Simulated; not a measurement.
Consider a (10-10) superlattice of 4 layers of CdS and 4 of MgS (both in the wurtzite type), in-plane lattice that of MgS; the cell holds Cd8S16Mg8 (MgS held in this type, which need not be the stable form). Offsets are the edge of MgS less that of CdS.

Methods: PBE (plane waves to 420 eV, PAW); HSE06 (plane waves to 420 eV, PAW). Geometries and values that name no level are of the first. No spin–orbit coupling; PBE gaps are too small against experiment. Its k-point mesh 6×4×1, Fermi–Dirac width 0.01 eV. HSE06 ran on meshes of its own (5×3×3); its edges and gaps are taken over the mesh and over extra points off it, mostly where PBE has its edges.

Question: Predict its period, gap and band alignment.

Answer: 
* **period**: 29.22 Å
* **in-plane lattice vector**: 4.054 Å
* **strain of bulk CdS held on this lattice, in plane and along the normal**: -3.38 and -4.92 %, then +4.52 %
* **PBE gap of the superlattice over the mesh and listed points off it**: 1.53 eV
* **valence offset, MgS less CdS (PBE)**: -0.85 eV
* **valence offset, MgS less CdS (HSE06 edges on the PBE line-up)**: -0.92 eV
